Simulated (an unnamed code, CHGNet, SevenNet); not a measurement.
# RhCuO2 (R-3m, No. 166; start mp-14116): properties by level of theory

| level (code) | equilibrium lattice constant a (Å) | c axis length (Å) |
|---|---|---|
| CHGNet 0.3.0 (CHGNet) | 3.157 | 16.986 |
| SevenNet-0 (SevenNet) | 3.141 | 17.134 |
| SevenNet-l3i5 (SevenNet) | 3.130 | [?] |
| PBEsol (unnamed code) | 3.071 | 16.915 |

Problem. Some entries are withheld; supply them.

Solution. 
- SevenNet-l3i5 (SevenNet), c axis length (Å): 17.194

Caveats: the relaxation could not lower the start's symmetry, so the cell can be a saddle point above a distorted one (CHGNet 0.3.0, SevenNet-0, SevenNet-l3i5, PBEsol). The unnamed code's density-functional and Hartree–Fock values are scalar-relativistic unless marked +SOC, with PAW data made under PBE.

Static lattice: no zero-point or thermal effects.

A start named mp-… is a Materials Project structure, which can be a computed phase never made.

The unnamed code is a program for electronic structure.
